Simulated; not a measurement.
## PtS2: transverse stress against strain

PtS2 (1T layered, P-3m1, 17.264 Å³/atom at rest, c along z) under a strain ε along c (axis z), the other axes held. PBE-D3(BJ) in a plane-wave DFT program (PAW, default set), 420 eV, 15×15×10 Γ-centred mesh, Fermi-Dirac smearing 0.05 eV; ions are relaxed within the symmetry of each cell. Stress is positive for a compressed cell.

Here s stands for strain and y for stress xx.

| strain (%) | stress xx (GPa) |
|---|---|
| -3.00 | ? |
| -1.50 | 0.51 |
| -1.00 | 0.33 |
| -0.50 | 0.16 |
| 0.00 | 0.00 |
| 0.50 | -0.16 |
| 1.00 | -0.30 |
| 1.50 | -0.45 |

### Question
Using a straight line, estimate the missing y at s = -3.00 from the other rows, showing the fit.

### Answer
Means: s 0, y 0.013. About the means, the sum of products is -2.2300 and the sum of squares of s is 7.0000; the slope is their ratio. Least squares gives y = 0.013 - 0.3186·s. Residuals (row less fit): 0.019, -0.002, -0.012, -0.013, -0.014, 0.006, 0.015; standard error 0.015 (degrees of freedom: 5). The slope gives the elastic constant C13 = 32 ± 0.6 GPa. At the withheld row, y = 0.013 - 0.3186 × (-3.0) = 0.969 GPa. The calculation gives 1.09 GPa, 0.121 GPa above the prediction (7.9 % of the range of y in the table). The row lies outside the fitted rows, so this is an extrapolation. From the scatter of the fitted rows alone, a prediction at this place has a standard error of 0.023 GPa, so the miss is 5.3 times that.

One order more, fitted to all 13 runs of the series, follows each within 0.01, so the miss is the next term of a smooth law. This level leaves no gap over 0.05 eV at strain -3.00, -1.50, -1.00, -0.50, 0.00, 0.50, where the mesh may be coarse. Rows are the converged runs of the series near zero and its far end; series whose fitted rows scatter by over a few per cent of the range, as at a crossing or softening among them, aren't shown in this form. Most that stay on the fit to the last digits aren't either.
